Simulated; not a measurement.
Starting structure for OH on the (100) surface of silicon (2x1 monohydride; a constructed slab, bottom: dihydride, held), one in a cell of 60 Å², started at the site 'bridge H-H (span 3.5 Å)'.

```
CELL_PARAMETERS angstrom
      7.73575     0.00000     0.00000
      0.00000     7.73575     0.00000
      0.00000     0.00000    31.00000
ATOMIC_POSITIONS crystal
  Si 0.25000 0.00000 0.34078
  Si 0.25000 0.50000 0.34078
  Si 0.75000 0.00000 0.34078
  Si 0.75000 0.50000 0.34078
  Si 0.25000 0.25000 0.38489
  Si 0.25000 0.75000 0.38489
  Si 0.75000 0.25000 0.38489
  Si 0.75000 0.75000 0.38489
  Si 0.99769 0.25000 0.42884
  Si 0.99769 0.75000 0.42884
  Si 0.50231 0.25000 0.42884
  Si 0.50231 0.75000 0.42884
  Si 0.99497 0.00000 0.47285
  Si 0.99497 0.50000 0.47285
  Si 0.50503 0.00000 0.47285
  Si 0.50503 0.50000 0.47285
  Si 0.25000 0.00000 0.51392
  Si 0.25000 0.50000 0.51392
  Si 0.75000 0.00000 0.51978
  Si 0.75000 0.50000 0.51978
  Si 0.25000 0.25000 0.55662
  Si 0.25000 0.75000 0.55662
  Si 0.75000 0.25000 0.56513
  Si 0.75000 0.75000 0.56513
  Si 0.01449 0.25000 0.60510
  Si 0.01449 0.75000 0.60510
  Si 0.48551 0.25000 0.60510
  Si 0.48551 0.75000 0.60510
  Si 0.09406 0.00000 0.64432
  Si 0.09406 0.50000 0.64432
  Si 0.40594 0.00000 0.64432
  Si 0.40594 0.50000 0.64432
  H  0.39698 0.00000 0.31021
  H  0.39698 0.50000 0.31021
  H  0.10302 0.00000 0.31021
  H  0.10302 0.50000 0.31021
  H  0.89698 0.00000 0.31021
  H  0.89698 0.50000 0.31021
  H  0.60302 0.00000 0.31021
  H  0.60302 0.50000 0.31021
  H  0.02557 0.00000 0.68970
  H  0.02557 0.50000 0.68970
  H  0.47443 0.00000 0.68970
  H  0.47443 0.50000 0.68970
  O  0.25000 0.00000 0.71486
  H  0.32110 0.00000 0.74067
```

Method: PBE (plane waves to 420 eV, PAW).

Model: 46-atom slab, 11.8 Å thick at the start with caps and adatoms under the adsorbate (thin: gaps and levels are the slab's own), 3x3x1 mesh, Fermi-Dirac 0.01 eV, dipole correction, 24 atoms held, the rest relaxed; symmetry of the start imposed; spin-polarised, no spin-orbit, no U, no dispersion correction. Held atoms (counted from 1): 1, 2, 3, 4, 5, 6, 7, 8, 9, 10, 11, 12, 13, 14, 15, 16, 33, 34, 35, 36, 37, 38, 39, 40.

Which atoms move most when this structure relaxes, how far, and what energy is gained?

the energy falls by 2.29 eV; the adsorbate broke or entered a bond of the host. The run ends with a moment of 1.0 μB a cell. At the end it is bonded to Si. In PBE it is, or lies within 0.03 eV of, the lowest of the starts that converged. Moves over a fifth of the largest (Å, atoms counted from 1):

```
atom    Δx    Δy     Δz
----  ----  ----  -----
H43   1.71  0.00  -0.77
O45   1.06  0.00  -0.66
H46   1.01  0.00  -0.63
Si31  0.81  0.00   0.14
```

Path of the relaxation:

| step | E − E_final (eV) | largest force component (eV/Å) |
|---|---|---|
| 1 | 2.292 | 0.542 |
| 3 | 1.940 | 0.708 |
| 6 | 0.942 | 2.145 |
| 9 | 0.547 | 0.491 |
| 12 | 0.111 | 0.517 |
| 14 | 0.010 | 0.115 |
| 17 | 0.001 | 0.020 |
| 19 | 0.000 | 0.021 |
